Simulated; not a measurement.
An input (PBEsol (plane waves to 420 eV, PAW, scalar-relativistic without spin-orbit coupling)):

Input:
```yaml
crystal:
  lattice:
    - [3.8350663001, 0, 0]
    - [1.91753315, 3.321264841, 0]
    - [1.91753315, -1.1070882803, 3.0733311416]
  atoms:
    - { symbol: Zn, position: [0, 0, 0] }
    - { symbol: S, position: [0.5, 0.25, 0.75] }
basis: { ecutwfc: 420, ecutrho_ratio: 4, xc_grid: 2, fft_grid_basis: typed }
kpoints: { mp_grid: { grid: [11, 11, 11] } }
hamiltonian:
  xc: pbesol
  dispersion: none
  pseudopotentials: { kind: paw }
scf: { occupations: { method: fermi_dirac, width: 0.05 } }
relax: { f_tol: 0.005, max_steps: 50, cell: { stress_tol: 0.01, fix: [a, b, gamma] } }
output: { forces: true, stress: true }
checkpoint: { write: state.ck, write_every: 1000 }
```

Task: Which symmetry and how many k-points will the program report, and about how many plane waves at Γ?

Result: Space group R3m (ITA 160) with 6 operations, k-points 146 of 1331, and 749 plane waves at Γ.

Task: And the final pressure?

Result: -1.30 GPa (compression positive).

The cells carry an imposed strain or load. No phonon test of stability was made. The cell was made from ZnS in the zinc blende structure (space group F-43m, No. 216) by this change: biaxial strain +1.25 %, plane normal [111], relaxed out of plane.
